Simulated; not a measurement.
Consider the reaction energy. Reaction: Mg (hcp) + 11 GaN (wurtzite) → Mg(GaN)11 (P3m1). A negative value means that the right-hand side lies lower.

Mg(GaN)11 (P3m1), 23 atoms in the cell; this is a structure built by hand that this text hasn't matched to a measured one, k-point mesh 12×12×2 on the run's own vectors.
```xyz
23
Lattice="3.2071 0.0000 0.0000 -1.6035 2.7774 0.0000 0.0000 0.0000 31.0627" Properties=species:S:1:pos:R:3 pbc="T T T"
N      0.0000     1.8516     0.2891
Ga     1.6035     0.9258     1.0544
N      1.6035     0.9258     3.0142
Ga     0.0000     1.8516     3.6788
N      0.0000     1.8516     5.6398
Ga     1.6035     0.9258     6.3079
N      1.6035     0.9258     8.2685
Ga     0.0000     1.8516     8.9364
N      0.0000     1.8516    10.8970
Ga     1.6035     0.9258    11.5650
N      1.6035     0.9258    13.5255
Ga     0.0000     1.8516    14.1936
N      0.0000     1.8516    16.1542
Ga     1.6035     0.9258    16.8224
N      1.6035     0.9258    18.7830
Ga     0.0000     1.8516    19.4512
N      0.0000     1.8516    21.4117
Ga     1.6035     0.9258    22.0804
N      1.6035     0.9258    24.0411
Ga     0.0000     1.8516    24.7095
N      0.0000     1.8516    26.6670
Ga     1.6035     0.9258    27.4003
Mg     0.0000     0.0000    29.7223
```

Mg (hcp, P6₃/mmc), 2 atoms in the cell, k-point mesh 24×24×12 on the run's own vectors. Conventional cell: a = b = 3.195 Å, c = 5.198 Å, α = β = 90.00°, γ = 120.00°.

GaN (wurtzite, P6₃mc), 4 atoms in the cell, k-point mesh 12×12×8 on the run's own vectors.
```xyz
4
Lattice="3.2184 0.0000 0.0000 -1.6092 2.7872 0.0000 0.0000 0.0000 5.2432" Properties=species:S:1:pos:R:3 pbc="T T T"
Ga     0.0000     1.8581     0.0007
Ga     1.6092     0.9291     2.6223
N      0.0000     1.8581     1.9760
N      1.6092     0.9291     4.5976
```

Plane-wave PAW calculations with the program, its default PAW set, cutoff 420 eV. The structures are at rest with PBE; other levels are single points on them. HSE06 runs on coarser k-point meshes, mended by the PBE difference between the two meshes. Some cells are metallic or hold partly filled levels, where a hybrid on a coarse mesh is less sure. Neutral cells; Fermi-Dirac smearing of at most 0.10 eV in the solids, energies taken to zero width. The lattices are those relaxed with PBE, so at other levels the solids can be strained, which adds to the spread. Larger cells are relaxed from a start prepared with the learned potential CHGNet, on a coarser mesh till forces fall under 0.03 eV/Å, which some starts already meet. A dispersion term (D3(BJ), or D4 for r2SCAN) was computed beside these levels and is taken off wherever the name lacks it. Nuclei at rest; no vibrational terms. No structure search was made; lower ones may exist.

Question: Estimate the value that PBE returns for this input.

Answer: 0.42 eV, for Mg (hcp) + 11 GaN (wurtzite) → Mg(GaN)11 (P3m1).

Question: List the value at the remaining levels and say how far they part.

Answer: 
```tsv
Functional	value (eV)	less PBE
HSE06	0.54	0.12
```

The levels shown span 0.12 eV, from PBE (0.42) to HSE06 (0.54).
